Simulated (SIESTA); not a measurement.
# Several settings converged on Sn (R-3m, 2 atoms in the cell)

```
Sn
1.0
    0.00000     3.25423     3.25423
    3.25423     0.00000     3.25423
    3.25423     3.25423     0.00000
Sn
2
Cartesian
  0.02887   0.02887   0.02887
  1.62712   1.62712   1.62712
```

Base method: GGA PBE, numerical atomic orbitals TZP, PseudoDojo PBE standard norm-conserving potentials (rewritten from UPF to PSML) in SIESTA.

Base settings: XC.functional = GGA; XC.authors = PBE; potentials = PseudoDojo PBE standard; PAO.BasisSize = TZP; PAO.EnergyShift = 0.01 Ry; MeshCutoff = 400 Ry; kgrid.MonkhorstPack = 5 5 5; OccupationFunction = FD; ElectronicTemperature = 0.02 eV; MaxSCFIterations = 150.

Core times come from one kind of shared machine, to one figure; runs under 30 s give none.

**Shifted k-point meshes**

Only quantities that move along the ladder and can be compared are tabulated.

| kgrid.MonkhorstPack | free energy less the last step's (meV/atom) | pressure (GPa) | largest difference of a force vector from the last step's (eV/Å) | core time / last (rough) |
|---|---|---|---|---|
| 2 2 2 shifted by 0.5 0.5 0.5 | 94.77 | 2.41 | 0.596 | 0.10 |
| 4 4 4 shifted by 0.5 0.5 0.5 | 6.20 | 2.36 | 0.042 | 0.1 |
| 6 6 6 shifted by 0.5 0.5 0.5 | 2.05 | 2.44 | 0.061 | 0.1 |
| 8 8 8 shifted by 0.5 0.5 0.5 | 0.94 | 2.47 | 0.045 | 0.1 |
| 10 10 10 shifted by 0.5 0.5 0.5 | 0.56 | 2.47 | 0.032 | 0.1 |
| 13 13 13 shifted by 0.5 0.5 0.5 | 0.27 | 2.48 | 0.010 | 0.2 |
| 15 15 15 shifted by 0.5 0.5 0.5 | 0.14 | 2.48 | 0.005 | 0.3 |
| 19 19 19 shifted by 0.5 0.5 0.5 | 0.02 | 2.49 | 0.000 | 0.5 |
| 21 21 21 shifted by 0.5 0.5 0.5 | 0.00 | 2.48 | 0.000 | 1 |

Coarsest kgrid.MonkhorstPack that holds the free energy within 0.5 meV/atom of the last step, with all finer ones: 13 13 13 shifted by 0.5 0.5 0.5, at about 0.2 of the last step's time; the step before is off by 0.56 meV/atom.

Coarsest kgrid.MonkhorstPack that holds the pressure within 0.05 GPa of the last step, with all finer ones: 6 6 6 shifted by 0.5 0.5 0.5, at about 0.1 of the last step's time; the step before is off by 0.12 GPa.

Coarsest kgrid.MonkhorstPack that holds the forces within 0.02 eV/Å of the last step, with all finer ones: 13 13 13 shifted by 0.5 0.5 0.5, at about 0.2 of the last step's time; the step before is off by 0.032 eV/Å.

**The k-point mesh at a smearing width of 0.3 eV**

In this ladder: ElectronicTemperature = 0.3 eV.

Only quantities that move along the ladder and can be compared are tabulated.

```csv
kgrid.MonkhorstPack,free energy less the last step's (meV/atom),pressure (GPa),largest difference of a force vector from the last step's (eV/Å),core time / last (rough)
3 3 3,240.99,4.47,0.065,0.10
4 4 4,73.70,3.49,0.034,–
5 5 5,23.81,3.08,0.020,0.10
6 6 6,7.93,2.92,0.012,–
7 7 7,2.60,2.84,0.007,0.1
10 10 10,0.06,2.78,0.001,0.2
14 14 14,0.00,2.78,0.000,0.3
21 21 21,0.00,2.78,0.000,1
```

Coarsest kgrid.MonkhorstPack that holds the forces within 0.005 eV/Å of the last step, with all finer ones: 10 10 10, at about 0.2 of the last step's time; the step before is off by 0.007 eV/Å.

Coarsest kgrid.MonkhorstPack that holds the free energy within 0.5 meV/atom of the last step, with all finer ones: 10 10 10, at about 0.2 of the last step's time; the step before is off by 2.6 meV/atom.

Coarsest kgrid.MonkhorstPack that holds the pressure within 1 GPa of the last step, with all finer ones: 4 4 4; the step before is off by 1.7 GPa.

On the base run: the starting cell has typed, rounded lattice constants, without a prior relaxation at this level. Its lattice was rescaled by up to half a per cent. One atom was moved a little off its site on purpose. Values carry the incompleteness of an atom-centred basis.
